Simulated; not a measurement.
Starting structure for the (110) surface of zinc-blende BN in its 1x1 cell (cut with top plane B + N, bottom plane B + N), outermost plane spacing 1.28 Å in the ideal cut.

```
CELL_PARAMETERS angstrom
      2.56315     0.00000     0.00000
      0.00000     3.62484     0.00000
      0.00000     0.00000    28.00000
ATOMIC_POSITIONS crystal
  B  0.50000 0.50000 0.29403
  N  0.00000 0.75000 0.29403
  B  0.00000 0.00000 0.33980
  N  0.50000 0.25000 0.33980
  B  0.50000 0.50000 0.38557
  N  0.00000 0.75000 0.38557
  B  0.00000 0.00000 0.43134
  N  0.50000 0.25000 0.43134
  B  0.50000 0.50000 0.47711
  N  0.00000 0.75000 0.47711
  B  0.00000 0.00000 0.52289
  N  0.50000 0.25000 0.52289
  B  0.50000 0.50000 0.56866
  N  0.00000 0.75000 0.56866
  B  0.00000 0.00000 0.61443
  N  0.50000 0.25000 0.61443
  B  0.50000 0.50000 0.66020
  N  0.00000 0.75000 0.66020
  B  0.00000 0.00000 0.70597
  N  0.50000 0.25000 0.70597
```

Computed with PBE (plane waves to 420 eV, PAW).

Slab: 20 atoms, B10N10, 11.5 Å thick at the start; k 10x7x1, smearing 0.025 eV, dipole-corrected; all atoms relaxed; held to the start's symmetry, so lower structures may exist; no spin, no spin-orbit, no U.

Task: Which atoms move most when this structure relaxes, how far, and what energy is gained?

Result: the energy falls by 2.16 eV. Moves over a fifth of the largest (Å, atoms counted from 1):

```csv
atom,Δx,Δy,Δz
B1,0.00,0.17,0.22
B19,0.00,0.17,-0.22
N2,0.00,-0.07,0.00
N20,0.00,-0.07,0.00
B3,0.00,0.00,-0.06
B17,0.00,0.00,0.06
```

Path of the relaxation:

```json
[
 {"step": "1", "E − E_final (eV)": "2.161"},
 {"step": "2", "E − E_final (eV)": "0.426"},
 {"step": "3", "E − E_final (eV)": "0.297"},
 {"step": "4", "E − E_final (eV)": "0.019"},
 {"step": "5", "E − E_final (eV)": "0.000"},
 {"step": "7", "E − E_final (eV)": "0.000"},
 {"step": "9", "E − E_final (eV)": "0.000"}
]
```
